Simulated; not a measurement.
By hand: reaction energy

We look at the reaction energy. Reaction: ZnO (wurtzite) + H2 (gas) → Zn (hcp) + H2O (gas). A negative value means that the right-hand side lies lower.

ZnO (wurtzite, P6₃mc), 4 atoms in the cell. Conventional cell: a = b = 3.280 Å, c = 5.294 Å, α = β = 90.00°, γ = 120.00°.

Method: PAW, neutral cells at 0 K with nuclei at rest, on structures from PBE. The program runs with its PAW set soft_1. Other levels take these structures. The lattices are those relaxed with PBE, so at other levels the solids can be strained, which adds to the spread. A dispersion term (D3(BJ), or D4 for r2SCAN) was computed beside these levels and is taken off wherever the name lacks it.

Total energies of the cells in eV, at zero smearing width. They compare only within one column; the weights balance every element.

| cell | atoms | weight | r2SCAN | RPBE |
|---|---|---|---|---|
| Zn (hcp) | 2 | +1 | -6651.33706 | -6648.86358 |
| ZnO (wurtzite) | 4 | −1 | -7789.82519 | -7787.99082 |
| H2O (gas) | 3 | +2 | -600.36932 | -601.38753 |
| H2 (gas) | 2 | −2 | -31.88931 | -32.07063 |

r2SCAN: (-6651.33706) − (-7789.82519) + 2 × (-600.36932) − 2 × (-31.88931) = 1.528 eV; dividing by 2 gives 0.76 eV.

RPBE: (-6648.86358) − (-7787.99082) + 2 × (-601.38753) − 2 × (-32.07063) = 0.493 eV; dividing by 2 gives 0.25 eV.

What follows from the r2SCAN value: Per mole of the reaction as written, 0.764 eV × 96.485 = 73.7 kJ.
